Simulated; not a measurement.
System: Al₂O₃ (C2/m, No. 12, 10 atoms in the cell; start mp-7048; a measured phase of this formula has another space group). Method: r²SCAN (plane waves, PAW).

Settings: plane-wave cutoff 560 eV, 12×12×6 k mesh (along the axes of the cell as run), Fermi–Dirac smearing 0.01 eV, scalar-relativistic PAW data made under PBE.

Cell (relaxed at this level):

```xyz
10
Lattice="5.9018 -1.4545 0.0003 5.9018 1.4545 0.0003 -1.3654 0.0000 5.4516" Properties=species:S:1:pos:R:3 pbc="T T T"
Al    10.4567     0.0000     1.1137
Al    -0.0186     0.0000     4.3385
Al     7.3335     0.0000     1.7303
Al     3.1047     0.0000     3.7219
O      8.6902     0.0000     4.8579
O      1.7479     0.0000     0.5944
O      4.9450     0.0000     4.0496
O      5.4932     0.0000     1.4027
O      1.2734     0.0000     3.0907
O      9.1648     0.0000     2.3615
```

Q: Predict the band gap.

A: 
band gap: 5.55 eV (on the SCF k mesh)

Note: the relaxation could not lower the start's symmetry, so the cell can be a saddle point above a distorted one.

Static lattice: no zero-point or thermal effects.

A start named mp-… is a Materials Project structure, which need not be a measured phase.

The program is a first-principles code.
